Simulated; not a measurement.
# VN, alloy series

Take VN in the rock salt structure (space group Fm-3m, No. 225; a = 4.117 Å) as the base.

The other end (x = 1) is NbN in the rock salt structure (space group Fm-3m, No. 225): 10.80 Å³/atom, gap zero.

Nb replaces a fraction x of V; each row is one arrangement (x, atoms in the cell, starting space group or random), fully relaxed.

Method: PBE, PAW, cutoff 420 eV, no spin-orbit coupling.

Notes on the quantities. mixing energy: to 0.01 eV only: unlike meshes or grids; deviation of the volume from the linear: Vegard-type) interpolation.

| variant | mixing energy | deviation of the volume from the linear | density | shortest interatomic distance |
|---|---|---|---|---|
| base | – | – | 6.18 g/cm³ | 2.058 Å |
| x(Nb) = 0.25, 8 atoms, Pmmm | +0.02 eV/atom | +1.4 % | 6.68 g/cm³ | 2.038 Å |
| x(Nb) = 0.25, 8 atoms, P4/mmm | +0.03 eV/atom | +1.5 % | 6.68 g/cm³ | 2.000 Å |
| x(Nb) = 0.25, 8 atoms, R-3m | +0.02 eV/atom | +0.1 % | 6.77 g/cm³ | 2.068 Å |
| x(Nb) = 0.5, 8 atoms, Pmmn | +0.02 eV/atom | +0.6 % | 7.27 g/cm³ | 2.096 Å |
| x(Nb) = 0.75, 8 atoms, R-3m | +0.02 eV/atom | +0.2 % | 7.77 g/cm³ | 2.106 Å |

Other magnetic orders, which the real material may have, were not ruled out. These are small ordered cells, not random alloys; other orderings at the same x differ. Whether these cells are dynamically stable was not tested. Seeded moments were not kept for x(Nb) = 0.25, 8 atoms, Pmmm, the base, x(Nb) = 0.25, 8 atoms, P4/mmm and x(Nb) = 0.25, 8 atoms, R-3m and more. Spin-polarised in the final run: the Pmmm and P4/mmm cells at x(Nb) = 0.25; the other runs are not.
